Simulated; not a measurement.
## B: response to strain and stress

The reference is B in a hypothetical metallic α-Ga-type structure, not boron's stable form at zero pressure (space group Cmce, No. 64; a = 2.938 Å, b = 5.324 Å, c = 3.264 Å). Axes: x, y, z lie along a, b, c of the conventional cell.

Atoms relax in every strained cell; under biaxial strain the out-of-plane vector relaxes, under stress the whole cell.

Level of theory: PBE, PAW, cutoff 420 eV, no SOC.

Notes on the quantities. energy relative to the base: free energy F.

| change | pressure | energy relative to the base | shortest interatomic distance | space group |
|---|---|---|---|---|
| base | 0.0 GPa | 0 meV/atom | 176.2 pm | Cmce (No. 64) |
| biaxial strain +1.82 %, plane normal [001] | -8.3 GPa | – | 178.7 pm | Cmce (No. 64) |
| isotropic strain −2.16 % | 19.3 GPa | +23 meV/atom | 172.7 pm | Cmce (No. 64) |
| isotropic strain −0.91 % | 7.6 GPa | +4.0 meV/atom | 174.7 pm | Cmce (No. 64) |
| isotropic strain +3.60 % | -23.1 GPa | +56 meV/atom | 181.8 pm | Cmce (No. 64) |
| isotropic strain +4.48 % | -27.3 GPa | +84 meV/atom | 183.2 pm | Cmce (No. 64) |
| uniaxial strain ε_xx = +1.34 % | -3.4 GPa | +2.0 meV/atom | 176.4 pm | Cmce (No. 64) |
| uniaxial strain ε_xx = +2.44 % | (withheld) | (withheld) | (withheld) | Cmce (No. 64) |
| uniaxial strain ε_zz = −1.02 % | 2.7 GPa | +1.4 meV/atom | 176.0 pm | Cmce (No. 64) |
| tensor shear ε_xz = +0.62 % | 0.0 GPa | +1.1 meV/atom | 176.2 pm | C2/c (No. 15) |

Task: Some entries are withheld; estimate them.

Result: 
- uniaxial strain ε_xx = +2.44 %, pressure: -5.9 GPa
- uniaxial strain ε_xx = +2.44 %, energy relative to the base: +6.4 meV/atom
- uniaxial strain ε_xx = +2.44 %, shortest interatomic distance: 176.5 pm

For a metal this mesh is rough: anisotropic stresses are uncertain by several tenths of a GPa, and small strain energies follow. Relaxations keep the symmetry of their start, so a distortion to a lower symmetry or another phase is not found. Real boron at ambient pressure is a semiconductor built of B₁₂ icosahedra, so these values don't describe it.
